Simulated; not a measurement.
# A computed series for MgS: response to strain

Start from MgS in the rock salt structure (space group Fm-3m, No. 225; a = 5.203 Å). Axes: x, y, z lie along the cube axes.

Strains are applied to the cell and any free atomic positions relax; under biaxial strain the out-of-plane vector relaxes too.

Level of theory: r2SCAN, no spin-orbit coupling.

Notes on the quantities. pressure: mean of the normal stresses, compression positive.

```tsv
case	smallest direct gap	ratio −ε⊥/ε∥	pressure
base	4.64 eV	–	0.00 GPa
biaxial strain +0.50 %, plane normal [001], relaxed out of plane	…	–	-0.55 GPa
biaxial strain +1.00 %, plane normal [001], relaxed out of plane	4.50 eV	0.57	-1.06 GPa
biaxial strain +1.50 %, plane normal [001], relaxed out of plane	4.43 eV	0.56	-1.54 GPa
biaxial strain +2.00 %, plane normal [001], relaxed out of plane	…	0.56	-1.98 GPa
biaxial strain +2.50 %, plane normal [001], relaxed out of plane	4.29 eV	0.55	-2.40 GPa
biaxial strain +3.00 %, plane normal [001], relaxed out of plane	4.22 eV	0.55	-2.79 GPa
```

Task: What belongs in the blanks?

Result: 
- biaxial strain +0.50 %, plane normal [001], relaxed out of plane, smallest direct gap: 4.57 eV
- biaxial strain +2.00 %, plane normal [001], relaxed out of plane, smallest direct gap: 4.36 eV

Whether these cells are dynamically stable was not tested.
